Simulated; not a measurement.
Candidates (primitive cells; geometry: cell and atoms relaxed with PBEsol):
A. AlSb (F-43m), a = 4.3540 Å, b = 4.3540 Å, c = 4.3540 Å, α = 60.00°, β = 60.00°, γ = 60.00°
B. ZnTe (F-43m), a = b = c = 4.289 Å, α = β = γ = 60.00°
C. GeTe (R3m), a = 4.2434 Å, b = 4.2434 Å, c = 4.2434 Å, α = 58.74°, β = 58.74°, γ = 58.74°

Q: Rank these by electron conductivity mass (highest first), as PBEsol with spin-orbit coupling, rigid bands gives it.

A: A (0.36 mₑ), C (0.14 mₑ), B (0.087 mₑ)

Masses are for dilute carriers at 300 K, harmonic means over directions unless an axis is named.
